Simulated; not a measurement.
The parent structure is MgSe in the rock salt structure (space group Fm-3m, No. 225; a = 5.472 Å). Axes: x, y, z lie along the cube axes.

Structures relaxed with r2SCAN (PAW, without spin-orbit coupling).

Base:

Simulated powder pattern, Mo Kα, λ = 0.71073 Å (kinematic, ideal powder, no thermal factors, no anomalous dispersion; the 14 strongest lines at most, above 2 %, up to 2θ = 40°):

| 2θ (°) | I/Imax (%) | hkl |
|---|---|---|
| 12.92 | 50 | (111) |
| 14.92 | 100 | (200) |
| 21.17 | 77 | (220) |
| 24.88 | 26 | (311) |
| 26.00 | 28 | (222) |
| 30.11 | 13 | (400) |
| 32.89 | 11 | (331) |
| 33.77 | 37 | (420) |
| 37.10 | 27 | (422) |
| 39.44 | 8.7 | (333) |

One thing is altered: compressive biaxial strain of 3.00 % in the plane normal to [001], as in epitaxy on a mismatched substrate; the out-of-plane cell vector and the atoms relax.

How do the reflections move or split?


Simulated powder pattern, Mo Kα, λ = 0.71073 Å (kinematic, ideal powder, no thermal factors, no anomalous dispersion; the 14 strongest lines at most, above 2 %, up to 2θ = 40°):

```json
[
 {"2θ (°)": "13.11", "I/Imax (%)": "79", "hkl": "(111)"},
 {"2θ (°)": "14.65", "I/Imax (%)": "57", "hkl": "(002)"},
 {"2θ (°)": "15.39", "I/Imax (%)": "100", "hkl": "(200)"},
 {"2θ (°)": "21.31", "I/Imax (%)": "82", "hkl": "(202)"},
 {"2θ (°)": "21.83", "I/Imax (%)": "38", "hkl": "(220)"},
 {"2θ (°)": "24.64", "I/Imax (%)": "14", "hkl": "(113)"},
 {"2θ (°)": "25.55", "I/Imax (%)": "26", "hkl": "(311)"},
 {"2θ (°)": "26.39", "I/Imax (%)": "44", "hkl": "(222)"},
 {"2θ (°)": "31.07", "I/Imax (%)": "13", "hkl": "(400)"},
 {"2θ (°)": "33.47", "I/Imax (%)": "21", "hkl": "(204)"},
 {"2θ (°)": "34.50", "I/Imax (%)": "19", "hkl": "(402)"},
 {"2θ (°)": "34.84", "I/Imax (%)": "18", "hkl": "(420)"},
 {"2θ (°)": "37.03", "I/Imax (%)": "15", "hkl": "(224)"},
 {"2θ (°)": "37.98", "I/Imax (%)": "27", "hkl": "(422)"}
]
```

The indices refer to the base's conventional cell; one index is shown for lines that coincide. The space group is now I4/mmm (No. 139).

Whether these cells are dynamically stable was not tested.
